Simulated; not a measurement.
Response to strain in Ag3SI

Take Ag3SI in the anti-perovskite structure (space group Pm-3m, No. 221; a = 4.869 Å) as the base. Axes: x, y, z lie along the cube axes.

Strains are applied to the cell and any free atomic positions relax; under biaxial strain the out-of-plane vector relaxes too.

Levels (PAW): PBEsol (420 eV, no SOC); HSE06 (420 eV, no spin-orbit coupling).

Band gaps by level, all at the geometries relaxed with PBEsol:

```csv
case,PBEsol,HSE06
base,0.71 eV,1.83 eV
"biaxial strain +2.10 %, plane normal [001], relaxed out of plane",0.63 eV,…
isotropic strain −3.59 %,0.68 eV,…
uniaxial strain ε_zz = +6.00 %,0.53 eV,…
```

Question: Some entries are withheld; estimate them.

Answer: 
- biaxial strain +2.10 %, plane normal [001], relaxed out of plane, HSE06: 1.75 eV
- isotropic strain −3.59 %, HSE06: 1.87 eV
- uniaxial strain ε_zz = +6.00 %, HSE06: 1.67 eV

Single points use the geometry relaxed with PBEsol. HSE06 gaps are upper bounds (no full band path). With I present, leaving out spin-orbit coupling can change the band edges. Stability against distortions was not tested.
